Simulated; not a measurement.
Results of PBE (plane waves, PAW) for rock-salt MnS (model structure).

Settings: plane-wave cutoff 500 eV, 12×12×8 k mesh (along the axes of the cell as run), Fermi–Dirac smearing 0.05 eV, antiferromagnetic order of type I (Mn moments parallel within each layer normal to one cube axis, opposed between neighbouring layers), scalar-relativistic PAW data made under PBE.

Cell (relaxed at this level):

```cif
data_Mn4S4
_chemical_formula_sum 'Mn4 S4'
_space_group_name_H-M_alt 'Fm-3m'
_space_group_IT_number 225
_space_group_name_Hall '-F 4 2 3'
_cell_length_a 5.12895
_cell_length_b 5.12895
_cell_length_c 5.12895
_cell_angle_alpha 90.000
_cell_angle_beta 90.000
_cell_angle_gamma 90.000
loop_
_atom_site_label
_atom_site_type_symbol
_atom_site_symmetry_multiplicity
_atom_site_Wyckoff_symbol
_atom_site_fract_x
_atom_site_fract_y
_atom_site_fract_z
_atom_site_occupancy
Mn1 Mn 4 a 0.00000 0.00000 0.00000 1
S1 S 4 b 0.50000 0.50000 0.50000 1
```
(The calculation used a cell of 4 atoms; values per cell refer to that cell.)

**Question.** Predict the magnetic moment (largest site, within a sphere).

**Answer.** 
* **magnetic moment (largest site, within a sphere)**: 4.11 μB

The run finds no gap in this order. Real rock-salt MnS is a semiconductor, and its ground state has another order (type II, with moments alternating between layers normal to a body diagonal of the cube), so this result doesn't show that MnS is a metal.

Note: the magnetic order was assumed, not searched for or taken from measurement; the cell keeps the symmetry of its start, so it can be a saddle point.

Moments are spin moments.

Computed values are for the static lattice.

Cost on a shared machine: about 2.0 core-minutes (a rough figure).

A model structure was made by putting elements into a prototype or built by hand; it is no filed structure, need not be a known phase, and can be a saddle point held by its symmetry.
